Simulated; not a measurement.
# TiN: biaxial strain +2.30 %, plane normal [001], relaxed out of plane

Base system: TiN in the rock salt structure (space group Fm-3m, No. 225; a = 4.2474 Å; relaxed with 0.1 eV smearing). Axes: x, y, z lie along the cube axes.

Modification: tensile biaxial strain of 2.30 % in the plane normal to [001], as in epitaxy on a mismatched substrate; the out-of-plane cell vector and the atoms relax.

Level of theory: PBE, scalar-relativistic without spin-orbit coupling, earlier PAW set. Settings: 23×23×23 k-points, 0.1 eV Fermi–Dirac smearing.

The volume per atom goes up by 0.35 Å³ to 9.93 Å³ and the space group goes from Fm-3m (No. 225) to I4/mmm (No. 139). The energy increases by 19 meV/atom and the pressure (mean of the normal stresses, compression positive) goes from zero to -8.5 GPa. The band gap remains zero and the out-of-plane strain is -0.97 %. The ratio −ε⊥/ε∥ is 0.42.

Stability against distortions was not tested. The final runs are not spin-polarised. An odd electron count without spin: TiN.
